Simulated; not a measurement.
Consider GaN in the zinc blende structure (space group F-43m, No. 216; a = 4.549 Å). Axes: x, y, z lie along the cube axes.

It is then changed as follows: tensile biaxial strain of 0.59 % in the plane normal to [001], as in epitaxy on a mismatched substrate; the out-of-plane cell vector and the atoms relax.

Levels (PAW, earlier PAW set): PBE (420 eV, no spin-orbit coupling); PBE+SOC (420 eV, spin-orbit coupling included).

The geometry is relaxed with PBE.

| Property | Value |
|---|---|
| PBE hole mass | 0.14 mₑ out of plane, 0.89 mₑ in plane (at Γ) |
| PBE valence-band top at Γ | 0.00, -0.05, -0.05 eV |
| PBE lowest conduction level above the VBM at special points | Γ 1.47 eV; M 3.26 eV; X 3.33 eV; N 4.37 eV |
| PBE gap character | direct at Γ |

Question: How does going to PBE+SOC change the hole mass, valence-band top at Γ, lowest conduction level above the VBM at special points and gap character?

Answer: The hole mass changes from 0.14 mₑ out of plane, 0.89 mₑ in plane (at Γ) to 0.14 mₑ out of plane, 0.87 mₑ in plane (at Γ); the valence-band top at Γ (three highest Kramers pairs, from the VBM) goes from 0.00, -0.05, -0.05 eV to 0.00, -0.05, -0.06 eV; the lowest conduction level above the VBM at special points stays Γ 1.47 eV; M 3.26 eV; X 3.33 eV; N 4.37 eV; the gap character remains direct at Γ.

Single points use the geometry relaxed with PBE. The spin-orbit shifts are approximate. Masses are band curvatures over ±0.01 Å⁻¹ around the edge. Stability against distortions was not tested. This is not the structure that GaN has at room temperature and ambient pressure. Labels are those of the standard path for the cell's own space group.
